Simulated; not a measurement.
Input:

Host crystal: WC-type MoN, a metal or without a clear band gap (PBE).

End structure of H on the 1x1 (0001) surface of WC-type MoN (cut with top plane Mo), one in a 1x1 cell, started at the site 'bridge Mo-Mo (span 2.9 Å)':

```xyz
8
Lattice="2.8716 0.0000 0.0000 -1.4358 2.4869 0.0000 0.0000 0.0000 28.0000" Properties=species:S:1:pos:R:3 pbc="T T T"
Mo     0.0000     0.0000     9.7924
N      0.0000     1.6579    11.1467
Mo     0.0000     0.0000    12.5762
N      0.0070     1.6619    13.9982
Mo     0.0126     0.0073    15.4233
N      0.0173     1.6679    16.8233
Mo     0.0191     0.0110    18.1963
H      1.4556     0.8404    19.2988
```

Set-up: 8 atoms, 8.4 Å thick at the start under the adsorbate (thin: gaps and levels are the slab's own); mesh 12x12x1; 0.1 eV smearing; dipole correction on; 3 atoms held, the rest relaxed; start symmetry kept, larger cells not searched; no spin, no spin-orbit, no U, no dispersion correction. At the end it is bonded to 3 Mo. In PBE it is, or lies within 0.03 eV of, the lowest of the starts that converged.

A negative adsorption energy means that the adsorbate is more stable on the surface than in its reference.

Question: Estimate the adsorption energy against ½ H2(g) that PBE run with an electronic-structure code returns for this input.

Answer: -1.03 eV

Question: Predict the change of the work function from PBE.

Answer: -0.18 eV

Question: Give the work function of the top face at the level PBE.

Answer: 4.69 eV
